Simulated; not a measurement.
Consider MoSe₂ in the 2H-MoS2 type structure (space group P6_3/mmc, No. 194; layered, stacked along the Cartesian z axis).

```
MoSe2
1.0
    3.27700     0.00000     0.00000
   -1.63850     2.83796     0.00000
    0.00000     0.00000    12.73101
Mo Se
2 4
Direct
  0.33333   0.66667   0.25000
  0.66667   0.33333   0.75000
  0.33333   0.66667   0.61852
  0.66667   0.33333   0.11852
  0.66667   0.33333   0.38148
  0.33333   0.66667   0.88148
```

Cartesian axes are those of the cell as printed.

Level of theory: PBE-D3(BJ) (PAW, no spin-orbit coupling), earlier PAW set.

Base values:

```
Property                              Result
---------------------  ---------------------
Valence-band top at Γ  0.00, -0.68, -1.19 eV
Band gap                             0.74 eV
Smallest direct gap                  1.46 eV
Pressure                           -0.1 kbar
```

The change: the symmetric strain tensor [0.0067 0.0183 -0.0164; 0.0183 0.0210 -0.0034; -0.0164 -0.0034 0.0009], atoms relaxed at fixed cell.

### Question
Estimate the effect on the valence-band top at Γ.

### Answer
The valence-band top at Γ (three highest levels, from the VBM) changes from 0.00, -0.68, -1.19 eV to 0.00, -0.66, -1.09 eV.

### Question
Estimate the effect on the band gap.

### Answer
The band gap goes up by 0.022 eV (0.74 eV → 0.77 eV).

### Question
How does this affect the smallest direct gap?

### Answer
The smallest direct gap falls by 0.13 eV, from 1.46 eV to 1.33 eV.

### Question
Predict the new pressure.

### Answer
The pressure (mean of the normal stresses, compression positive) shrinks by 19.1 kbar to -19.2 kbar.

Whether these cells are dynamically stable was not tested.
